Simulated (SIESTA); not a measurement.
**Input and output of a self-consistent single point for Li2O2 (P6_3/mmc, 8 atoms in the cell) (SIESTA)**

Method of the run: LDA PW92, numerical atomic orbitals DZP, PseudoDojo LDA standard norm-conserving potentials (rewritten from UPF to PSML) run with SIESTA 5.4.2.

The input file:

```
# files in the folder: Li.psml O.psml (PseudoDojo LDA standard)
SystemName  Li2O2
SystemLabel Li2O2

NumberOfAtoms                8
NumberOfSpecies              2
%block ChemicalSpeciesLabel
  1 3 Li
  2 8 O
%endblock ChemicalSpeciesLabel
LatticeConstant              1.0 Ang
%block LatticeVectors
     3.409920000    0.000000000    0.000000000
    -1.704960000    2.953077000    0.000000000
     0.000000000    0.000000000    8.075081000
%endblock LatticeVectors
AtomicCoordinatesFormat      Fractional
%block AtomicCoordinatesAndAtomicSpecies
     0.333333000    0.666667000    0.897630000  1
     0.666667000    0.333333000    0.102370000  1
     0.666667000    0.333333000    0.397630000  1
     0.333333000    0.666667000    0.602370000  1
     0.333333000    0.666667000    0.153860000  2
     0.666667000    0.333333000    0.846140000  2
     0.666667000    0.333333000    0.653860000  2
     0.333333000    0.666667000    0.346140000  2
%endblock AtomicCoordinatesAndAtomicSpecies

XC.functional                LDA
XC.authors                   PW92
PAO.BasisSize                DZP
PAO.EnergyShift              0.01 Ry
PAO.Polarization.NonPerturbative true
MeshCutoff                   300 Ry
%block kgrid.MonkhorstPack
    8   0   0  0.0
    0   8   0  0.0
    0   0   3  0.0
%endblock kgrid.MonkhorstPack
OccupationFunction           FD
ElectronicTemperature        10 K

MaxSCFIterations             150
SCF.Mixer.Method             Pulay
SCF.Mixer.Weight             0.1
SCF.Mixer.History            6
SCF.DM.Tolerance             1.0E-04
Diag.ParallelOverK           true
WriteForces                  true
```

Log, with long lists cut:

```
reinit: Reading from file input.fdf

reinit: System Name: Li2O2
reinit: System Label: Li2O2

coor:   Atomic-coordinates input format  =     Fractional

siesta: Atomic coordinates (Bohr) and species
siesta:     -0.00000   3.72034  13.69756  1        1
siesta:      3.22191   1.86017   1.56213  1        2
siesta:      3.22191   1.86017   6.06771  1        3
siesta:     -0.00000   3.72034   9.19198  1        4
siesta:     -0.00000   3.72034   2.34786  2        5
siesta:      3.22191   1.86017  12.91184  2        6
siesta:      3.22191   1.86017   9.97770  2        7
siesta:     -0.00000   3.72034   5.28199  2        8

siesta: System type = bulk

initatomlists: Number of atoms, orbitals, and projectors:      8    76    84

siesta: ******************** Simulation parameters ****************************
redata: Spin configuration                          = none
redata: Time-Reversal Symmetry                      = T
redata: Number of Atomic Species                    =        2
redata: Mesh Cutoff                                 =   300.0000 Ry
redata: Net charge of the system                    =     0.0000 |e|
redata: Min. number of SCF Iter                     =        0
redata: Max. number of SCF Iter                     =      150
redata: SCF convergence failure will abort job
redata: SCF mix quantity                            = Hamiltonian
redata: Mix DM or H after convergence               =   F
redata: Recompute H after scf cycle                 =   F
redata: Mix DM in first SCF step                    =   T
redata: No kicks to SCF
redata: DM Mixing Weight for Kicks                  =     0.5000
redata: Require Harris convergence for SCF          =   F
redata: Harris energy tolerance for SCF             =     0.000100 eV
redata: Require DM convergence for SCF              =   T
redata: DM tolerance for SCF                        =     0.000100
redata: Require EDM convergence for SCF             =   F
redata: EDM tolerance for SCF                       =     0.001000 eV
redata: Require H convergence for SCF               =   T
redata: Hamiltonian tolerance for SCF               =     0.001000 eV
redata: Require (free) Energy convergence for SCF   =   F
redata: (free) Energy tolerance for SCF             =     0.000100 eV
redata: Using DFT-D3 dispersion                     =   F
redata: Using Saved Data (generic)                  =   F
redata: Method of Calculation                       = Diagonalization
redata: Electronic Temperature                      =    10.0000 K
redata: Number of TDED substeps                     =        3
redata: Dynamics option                             = Single-point calculation
redata: Save all siesta data in one NC              =   F
redata: ***********************************************************************

%block SCF.Mixers
  Pulay
%endblock SCF.Mixers

%block SCF.Mixer.Pulay
  # Mixing method
  method pulay
  variant stable

  # Mixing options
  weight 0.1000
  weight.linear 0.1000
  history 6
%endblock SCF.Mixer.Pulay

DM_history_depth set to one: no extrapolation allowed by default for geometry relaxation
Size of DM history Fstack: 1
Total number of electrons:    36.000000
Total ionic charge:    36.000000

* ProcessorY, Blocksize:    1  64

* Orbital distribution balance (max,min):    76    76

k-point displ. along   1 input, could be:     0.00    0.50
k-point displ. along   2 input, could be:     0.00    0.50
 Kpoints in:          120 . Kpoints trimmed:          110

siesta: k-grid: Number of k-points = 110
siesta: k-points from Monkhorst-Pack grid
siesta: k-cutoff (effective) =    12.113 Ang
siesta: k-point supercell and displacements
siesta: k-grid:     8     0     0      0.000
siesta: k-grid:     0     8     0      0.000
siesta: k-grid:     0     0     3      0.000

diag: Algorithm                                     = D&C
diag: Parallel over k                               =   F
diag: Use parallel 2D distribution                  =   F
diag: Parallel block-size                           = 64
diag: Parallel distribution                         =     1 x     1
diag: Used triangular part                          = Lower
diag: Absolute tolerance                            =  0.100E-15
diag: Orthogonalization factor                      =  0.100E-05
diag: Memory factor                                 =  1.0000

superc: Internal auxiliary supercell:     7 x     7 x     3  =     147
superc: Number of atoms, orbitals, and projectors:   1176  11172  12348

                        Single-point calculation

superc: Internal auxiliary supercell:     7 x     7 x     3  =     147
superc: Number of atoms, orbitals, and projectors:   1176  11172  12348

outcell: Unit cell vectors (Ang):
        3.409920    0.000000    0.000000
       -1.704960    2.953077    0.000000
        0.000000    0.000000    8.075081

outcell: Cell vector modules (Ang)   :    3.409920    3.409920    8.075081
outcell: Cell angles (23,13,12) (deg):     90.0000     90.0000    120.0000
outcell: Cell volume (Ang**3)        :     81.3141
new_DM -- step:     1
Initializing Density Matrix...

Attempting to read DM from file... Failed...
DM filled with atomic data:

InitMesh: MESH = 32 x 32 x 90 = 92160
InitMesh: Mesh cutoff (required, used) =   300.000   324.528 Ry

stepf: Fermi-Dirac step function

        iscf     Eharris(eV)        E_KS(eV)     FreeEng(eV)     dDmax    Ef(eV) dHmax(eV)
   scf:    1    -2559.729001    -2570.023689    -2570.023689  0.639016 -9.289592  1.785294
   scf:    2    -2570.307084    -2570.167995    -2570.167995  0.019786 -9.323928  1.517598
   scf:    3    -2570.712178    -2570.510763    -2570.510763  0.112210 -7.974544  0.471949
   scf:    4    -2570.526258    -2570.520603    -2570.520603  0.013642 -7.999783  0.112313
   scf:    5    -2570.496117    -2570.511332    -2570.511332  0.032583 -8.059958  0.238324
   scf:    6    -2570.530626    -2570.522548    -2570.522548  0.012895 -8.048808  0.051532
   scf:    7    -2570.523402    -2570.523053    -2570.523053  0.002630 -8.043054  0.012296
   scf:    8    -2570.523081    -2570.523073    -2570.523073  0.001126 -8.038970  0.002630
   scf:    9    -2570.523074    -2570.523074    -2570.523074  0.000219 -8.039109  0.000399
   scf:   10    -2570.523074    -2570.523074    -2570.523074  0.000028 -8.039046  0.000010

SCF Convergence by DM+H criterion
max |DM_out - DM_in|         :     0.0000281731
max |H_out - H_in|      (eV) :     0.0000095818
SCF cycle converged after 10 iterations

Using DM_out to compute the final energy and forces

siesta: E_KS(eV) =            -2570.5231

siesta: E_KS - E_eggbox =     -2570.5231

siesta: Atomic forces (eV/Ang):
     1    0.000011   -0.000006   -0.127722
     2   -0.000011    0.000006    0.127722
     3   -0.000011    0.000006   -0.127722
     4    0.000011   -0.000006    0.127722
     5    0.000009   -0.000005   -0.078773
     6   -0.000009    0.000005    0.078773
     7   -0.000009    0.000005   -0.078773
     8    0.000009   -0.000005    0.078773
   Tot    0.000000   -0.000000    0.000000
   Max    0.127722
   Res    0.061262    sqrt( Sum f_i^2 / 3N )
   Max    0.127722    constrained

Stress tensor Voigt[x,y,z,yz,xz,xy] (kbar):      104.74      104.74       98.83        0.00       -0.00       -0.00
(Free)E + p*V (eV/cell)    -2575.7388
Target enthalpy (eV/cell)    -2570.5231

siesta: Program's energy decomposition (eV):
siesta: Ebs     =      -870.802721
siesta: Eions   =      3336.344560
siesta: Ena     =       394.832686
siesta: Ekin    =      1752.168460
siesta: Enl     =      -770.740711
siesta: Eso     =         0.000000
siesta: Edftu   =         0.000000
siesta: DEna    =         5.632671
siesta: DUscf   =         2.933064
siesta: DUext   =         0.000000
siesta: Ex      =      -555.335293
siesta: Ec      =       -63.669390
siesta: Exc     =      -619.004683
siesta: Eharris =     -2570.523074
siesta: Etot    =     -2570.523074
siesta: FreeEng =     -2570.523074

siesta: Atomic forces (eV/Ang):
siesta:      1    0.000011   -0.000006   -0.127722
siesta:      2   -0.000011    0.000006    0.127722
siesta:      3   -0.000011    0.000006   -0.127722
siesta:      4    0.000011   -0.000006    0.127722
siesta:      5    0.000009   -0.000005   -0.078773
siesta:      6   -0.000009    0.000005    0.078773
siesta:      7   -0.000009    0.000005   -0.078773
siesta:      8    0.000009   -0.000005    0.078773
siesta: ----------------------------------------
siesta:    Tot    0.000000   -0.000000    0.000000

siesta: Stress tensor (static) (eV/Ang**3):
siesta:     0.065372   -0.000000    0.000000
siesta:    -0.000000    0.065371    0.000000
siesta:    -0.000000    0.000000    0.061686

siesta: Cell volume =         81.314098 Ang**3

siesta: Pressure (static):
siesta:                Solid            Molecule  Units
siesta:          -0.00069861         -0.00068233  Ry/Bohr**3
siesta:          -0.06414316         -0.06264890  eV/Ang**3
siesta:        -102.76867216       -100.37460705  kBar
```

The run converged in 10 iterations.

The starting cell comes from a database of computed structures (which also holds hypothetical and non-ambient phases and stackings), without a prior relaxation at this level. Its lattice was rescaled by a random factor within 2.5 % of one. Values carry the incompleteness of an atom-centred basis. With a pressure of about -10 GPa the cell is away from its equilibrium volume at this level.

Cost on one core of a shared machine: roughly 40 s.
